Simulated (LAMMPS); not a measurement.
One set-up with several potentials: 320 Si atoms arriving one at a time, 3 ps apart with 0.2 eV each, on 1064 to 1078 Å² (by potential) of the (001) face of Si (diamond structure) held at 1100 K.

The levels:
- Si.edip: classical MD, pair style edip, file Si.edip (LAMMPS); Justo, Bazant, Kaxiras, Bulatov and Yip, Phys Rev B, 58, 2539 (1998)
- Si.sw: classical MD, pair style sw, file Si.sw (LAMMPS); Stillinger and Weber,  Phys Rev B, 31, 5262, (1985)
- Si.tersoff.mod: classical MD, pair style tersoff/mod, file Si.tersoff.mod (LAMMPS); Kumagai, Izumi, Hara and Sakai, Comp Mat Sci, 39, 457 (2007)
- Si.tersoff.modc: classical MD, pair style tersoff/mod/c, file Si.tersoff.modc (LAMMPS)
- SiCGe.tersoff-Si(D)-Ge: classical MD, pair style tersoff, file SiCGe.tersoff (SiCGe.tersoff-Si(D)-Ge) (LAMMPS); Tersoff, Phys Rev B, 39, 5566 (1989)
- SiC_1994.tersoff: classical MD, pair style tersoff, file SiC_1994.tersoff (LAMMPS); Tersoff, Phys Rev B, 49, 16349 (1994)
- SiC_Erhart-Albe.tersoff: classical MD, pair style tersoff, file SiC_Erhart-Albe.tersoff (LAMMPS); Erhart and Albe, Phys Rev B, 71, 035211 (2005)

```json
[
 {"potential": "Si.edip", "height": "6.1 Å", "film": "crystalline", "roughness": "1.1 Å", "mean coordination inside the film": "4.00"},
 {"potential": "Si.sw", "height": "6.1 Å", "film": "crystalline", "roughness": "1.1 Å", "mean coordination inside the film": "4.01"},
 {"potential": "Si.tersoff.mod", "height": "6.0 Å", "film": "crystalline", "roughness": "1.2 Å", "mean coordination inside the film": "4.00"},
 {"potential": "Si.tersoff.modc", "height": "6.0 Å", "film": "partly crystalline", "roughness": "1.4 Å", "mean coordination inside the film": "4.02"},
 {"potential": "SiCGe.tersoff-Si(D)-Ge", "height": "6.6 Å", "film": "partly crystalline", "roughness": "2.0 Å", "mean coordination inside the film": "4.00"},
 {"potential": "SiC_1994.tersoff", "height": "6.7 Å", "film": "disordered", "roughness": "1.4 Å", "mean coordination inside the film": "4.02"},
 {"potential": "SiC_Erhart-Albe.tersoff", "height": "6.3 Å", "film": "partly crystalline", "roughness": "1.4 Å", "mean coordination inside the film": "3.97"}
]
```

Caution: growth rates of MD are many orders above those of real deposition.

Caution: the (001) face starts bulk-cut, without dimer rows.

Caution: each row is a single run. For pure Si, SiCGe.tersoff-Si(D)-Ge and SiC_1994.tersoff are practically the same potential, so the differences between their two rows (roughness 2.0 and 1.4 Å, partly crystalline and disordered) show the scatter between runs. Differences of that size between other rows needn't come from the potential.
